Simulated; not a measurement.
**HfN: stress against strain**

HfN (rock salt, Fm-3m, 11.760 Å³/atom at rest, cube axes along x, y and z) under a strain ε along a cube axis (axis z), the other axes held. PBE in a plane-wave DFT program (PAW, default set), 420 eV, 22×22×22 Γ-centred mesh, Fermi-Dirac smearing 0.10 eV; ions are relaxed within the symmetry of each cell. Stress is positive for a compressed cell.

Here s stands for strain and y for stress zz.

```
strain (%)  stress zz (GPa)
----------  ---------------
-1.50                  9.38
-1.00                  6.06
-0.50                  2.94
0.00                   0.00
0.50                  -2.77
1.00                  -5.37
1.50                  -7.81
3.00                      ?
```

Taking a straight line for y over the 7 complete rows: Means: s 0, y 0.347. About the means, the sum of products is -40.070 and the sum of squares of s is 7.0000; the slope is their ratio. Least squares gives y = 0.347 - 5.7243·s. Residuals (row less fit): 0.447, -0.011, -0.269, -0.347, -0.255, 0.007, 0.429; standard error 0.358 (degrees of freedom: 5). The slope gives the elastic constant C11 = 572 ± 14 GPa.

Task: Estimate the missing y (s = 3.00); what did the run itself give?

Result: y = 0.347 - 5.7243 × 3.0 = -16.826 GPa. The calculation gives -14.29 GPa, 2.536 GPa above the prediction (10.7 % of the range of y in the table). The row lies outside the fitted rows, so this is an extrapolation. From the scatter of the fitted rows alone, a prediction at this place has a standard error of 0.558 GPa, so the miss is 4.5 times that.

One order more, fitted to all 13 runs of the series, follows each within 0.09, so the miss is the next term of a smooth law. In a metal these values are sensitive to mesh and smearing; energies are taken to zero smearing, stresses follow the free energy. Rows are the converged runs of the series near zero and its far end; series whose fitted rows scatter by over a few per cent of the range, as at a crossing or softening among them, aren't shown in this form. Most that stay on the fit to the last digits aren't either.
